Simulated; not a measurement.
Start of a relaxation of (Ge)7/(AlP)7 zinc blende (110) superlattice on GaAs (the substrate's cell is 0.1 % off cubic on its mesh, so the two in-plane strains differ):

```yaml
crystal:
  lattice:
    - [4.06417, 0.00000, 0.00000]
    - [0.00000, 5.74176, 0.00000]
    - [0.00000, 0.00000, 27.48191]
  atoms:
    - { symbol: Ge, position: [0.00000, 0.00000, 0.00000] }
    - { symbol: Ge, position: [0.50000, 0.25000, 0.00000] }
    - { symbol: Ge, position: [0.50000, 0.50000, 0.07416] }
    - { symbol: Ge, position: [0.00000, 0.75000, 0.07416] }
    - { symbol: Ge, position: [0.00000, 0.00000, 0.14832] }
    - { symbol: Ge, position: [0.50000, 0.25000, 0.14832] }
    - { symbol: Ge, position: [0.50000, 0.50000, 0.22248] }
    - { symbol: Ge, position: [0.00000, 0.75000, 0.22248] }
    - { symbol: Ge, position: [0.00000, 0.00000, 0.29664] }
    - { symbol: Ge, position: [0.50000, 0.25000, 0.29664] }
    - { symbol: Ge, position: [0.50000, 0.50000, 0.37081] }
    - { symbol: Ge, position: [0.00000, 0.75000, 0.37081] }
    - { symbol: Ge, position: [0.00000, 0.00000, 0.44497] }
    - { symbol: Ge, position: [0.50000, 0.25000, 0.44497] }
    - { symbol: Al, position: [0.50000, 0.50000, 0.51640] }
    - { symbol: P, position: [0.00000, 0.75000, 0.51640] }
    - { symbol: Al, position: [0.00000, 0.00000, 0.58509] }
    - { symbol: P, position: [0.50000, 0.25000, 0.58509] }
    - { symbol: Al, position: [0.50000, 0.50000, 0.65379] }
    - { symbol: P, position: [0.00000, 0.75000, 0.65379] }
    - { symbol: Al, position: [0.00000, 0.00000, 0.72248] }
    - { symbol: P, position: [0.50000, 0.25000, 0.72248] }
    - { symbol: Al, position: [0.50000, 0.50000, 0.79118] }
    - { symbol: P, position: [0.00000, 0.75000, 0.79118] }
    - { symbol: Al, position: [0.00000, 0.00000, 0.85988] }
    - { symbol: P, position: [0.50000, 0.25000, 0.85988] }
    - { symbol: Al, position: [0.50000, 0.50000, 0.92857] }
    - { symbol: P, position: [0.00000, 0.75000, 0.92857] }
```

Method: PBE (plane waves to 420 eV, PAW). Spin–orbit coupling is left out. Its k-point mesh 8×6×1, Fermi–Dirac width 0.01 eV.

Held fixed: cell quantities a, b, angles; free forces relaxed under 0.02 eV/Å.

Problem. What does it relax into, and how much energy is released?

Solution. The energy falls by 0.182 eV, and the end has space group Pmm2, which the start had and the run cannot lower.

```yaml
crystal:
  lattice:
    - [4.06417, 0.00000, 0.00000]
    - [0.00000, 5.74176, 0.00000]
    - [0.00000, 0.00000, 27.64397]
  atoms:
    - { symbol: Ge, position: [0.00000, 0.99197, 0.00190] }
    - { symbol: Ge, position: [0.50000, 0.24568, 0.99953] }
    - { symbol: Ge, position: [0.50000, 0.47830, 0.07517] }
    - { symbol: Ge, position: [0.00000, 0.73008, 0.07452] }
    - { symbol: Ge, position: [0.00000, 0.98157, 0.14840] }
    - { symbol: Ge, position: [0.50000, 0.23210, 0.14901] }
    - { symbol: Ge, position: [0.50000, 0.48149, 0.22248] }
    - { symbol: Ge, position: [0.00000, 0.73199, 0.22248] }
    - { symbol: Ge, position: [0.00000, 0.98157, 0.29657] }
    - { symbol: Ge, position: [0.50000, 0.23210, 0.29596] }
    - { symbol: Ge, position: [0.50000, 0.47830, 0.36980] }
    - { symbol: Ge, position: [0.00000, 0.73008, 0.37045] }
    - { symbol: Ge, position: [0.00000, 0.99197, 0.44307] }
    - { symbol: Ge, position: [0.50000, 0.24568, 0.44544] }
    - { symbol: Al, position: [0.50000, 0.51869, 0.51626] }
    - { symbol: P, position: [0.00000, 0.75939, 0.51603] }
    - { symbol: Al, position: [0.00000, 0.02203, 0.58441] }
    - { symbol: P, position: [0.50000, 0.26238, 0.58518] }
    - { symbol: Al, position: [0.50000, 0.51910, 0.65380] }
    - { symbol: P, position: [0.00000, 0.76185, 0.65321] }
    - { symbol: Al, position: [0.00000, 0.01869, 0.72248] }
    - { symbol: P, position: [0.50000, 0.26154, 0.72248] }
    - { symbol: Al, position: [0.50000, 0.51910, 0.79116] }
    - { symbol: P, position: [0.00000, 0.76185, 0.79175] }
    - { symbol: Al, position: [0.00000, 0.02203, 0.86056] }
    - { symbol: P, position: [0.50000, 0.26238, 0.85979] }
    - { symbol: Al, position: [0.50000, 0.51869, 0.92871] }
    - { symbol: P, position: [0.00000, 0.75939, 0.92894] }
```
